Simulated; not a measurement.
BN under load (space group I-4m2), PBE, rigid bands run with an electronic-structure code. Condition of this run: biaxial stress in (001) of -27 GPa (compression positive) (the target of the relaxation). Band gap 3.61 eV, N_c = 7.27e18 cm⁻³ and N_v = 1.07e19 cm⁻³ at 300 K, conductivity masses along x (a = (0.00, 1.86, 1.77) Å; b = (1.86, 0.00, 1.77) Å; c = (1.86, 1.86, 0.00) Å) of 0.317 mₑ (electrons) and 0.586 mₑ (holes). Take k_BT = 0.02585 eV.

Find the intrinsic carrier density and the intrinsic Fermi level.

n_i = √(N_c N_v) exp(−E_g/2k_BT) = 8.82e18 × exp(−69.82) = 4.2e-12 cm⁻³. The level lies (k_BT/2) ln(N_v/N_c) = 5 meV from mid-gap (positive towards the conduction band). Each 0.1 eV added to the gap lowers n_i by a factor of 6.9.

A film of it is 8 nm thick, with its normal along the direction named. Estimate the confinement energies in an infinite well.

ħ²π²/(2m t²) = 0.376 eV·nm²/(m/mₑ × t²) gives 18.5 meV for electrons and 10.0 meV for holes, so the gap would widen to about 3.64 eV. Finite barriers and nonparabolic bands lower this, and with several valleys or bands the heaviest mass along the normal sets the lowest level, not this average.

What thermal injection velocity √(2k_BT/πm) limits a ballistic channel along the direction named?

9.56e6 cm/s for electrons and 7.03e6 cm/s for holes, a ratio of √(m_h/m_e) = 1.36, for dilute carriers.

Rigid bands with the computed gap; masses take one relaxation time for all states. Spin-orbit coupling is left out. Geometry: cell and atoms relaxed with PBEsol.
